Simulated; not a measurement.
The parent structure is BP in the zinc blende structure (space group F-43m, No. 216).

```
CELL_PARAMETERS angstrom
      0.00000     2.27414     2.27414
      2.27414     0.00000     2.27414
      2.27414     2.27414     0.00000
ATOMIC_POSITIONS crystal
  P  0.75000 0.75000 0.75000
  B  0.00000 0.00000 0.00000
```

Cartesian axes are those of the cell as printed.

Calculations: PBE, PAW, 420 eV (scalar-relativistic without spin-orbit coupling), earlier PAW set.

Strains are applied to the cell and any free atomic positions relax.

One change was made to it. Results:

| quantity | base | after |
|---|---|---|
| energy relative to the base (free energy F) | 0 meV/atom | +137 meV/atom |
| band gap | 1.25 eV | 1.02 eV |

Q: What was done to the base?
(A) isotropic strain −4.73 %
(B) uniaxial strain ε_xx = −0.44 %
(C) tensor shear ε_xy = −1.46 %

A: A, isotropic strain −4.73 %. For comparison, the energy relative to the base in the other runs: uniaxial strain ε_xx = −0.44 % gives +0.2 meV/atom; tensor shear ε_xy = −1.46 % gives +5.8 meV/atom.

No phonon test of stability was made.
